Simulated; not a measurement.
Take InAgTe2 in the chalcopyrite structure (space group I-42d, No. 122; a = 6.354 Å, c = 12.637 Å) as the base. Axes: x, y, z lie along a, b, c of the conventional cell.

Structures relaxed with LDA, PAW, 420 eV (spin-orbit coupling left out).

Base:

Simulated powder pattern, Mo Kα, λ = 0.71073 Å (kinematic, ideal powder, no thermal factors, no anomalous dispersion; the 10 strongest lines at most, above 2 %, up to 2θ = 40°):

```
2θ (°)  I/Imax (%)    hkl
------  ----------  -----
11.14          100  (112)
18.20           28  (220)
18.26           56  (204)
21.39           36  (312)
21.48           18  (116)
25.86           10  (400)
28.30           16  (316)
31.84           21  (424)
31.93           11  (228)
33.80          8.7  (512)
```

After one change:

Simulated powder pattern, Mo Kα, λ = 0.71073 Å (kinematic, ideal powder, no thermal factors, no anomalous dispersion; the 10 strongest lines at most, above 2 %, up to 2θ = 40°):

| 2θ (°) | I/Imax (%) |
|---|---|
| 11.10 | 100 |
| 17.80 | 30 |
| 18.37 | 55 |
| 21.03 | 38 |
| 21.99 | 17 |
| 25.28 | 11 |
| 28.43 | 15 |
| 31.43 | 22 |
| 32.42 | 10 |
| 33.11 | 9.3 |

Q: Name the change that was made.
A) biaxial strain +1.50 %, plane normal [001], relaxed out of plane
B) biaxial strain +0.75 %, plane normal [001], relaxed out of plane
C) biaxial strain +2.25 %, plane normal [001], relaxed out of plane

A: C, biaxial strain +2.25 %, plane normal [001], relaxed out of plane. Its volume per atom is 32.27 Å³ against 31.88 Å³, and its space group is I-42d (No. 122).

Stability against distortions was not tested. All final runs are without spin polarisation.
